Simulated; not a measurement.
Data:

```
CELL_PARAMETERS angstrom
      0.00000     2.73774     2.66150
      2.73774     0.00000     2.66150
      2.73774     2.73774     0.00000
ATOMIC_POSITIONS crystal
  Ga 0.00000 0.00000 0.00000
  P  0.25000 0.25000 0.25000
```

Computed with PBEsol with spin-orbit coupling, rigid bands (plane waves, PAW). Condition of this run: uniaxial stress zz = 2 GPa (compression positive) (the target of the relaxation). Cell: cell and atoms relaxed with PBEsol, then loaded as said.

Task: What conductivity effective mass do dilute holes have at 300 K?

Result: 0.43 (x), 0.43 (y), 0.29 (z) mₑ.

Task: Predict the electron conductivity mass (n e² τ/σ) at 300 K, by direction if it differs.

Result: 0.25 (x), 0.25 (y), 1.15 (z) mₑ.

Task: And the band gap?

Result: 1.17 eV at this level; semilocal functionals usually fall short of the measured gap.

Rigid bands, one relaxation time for all states, no polarons.
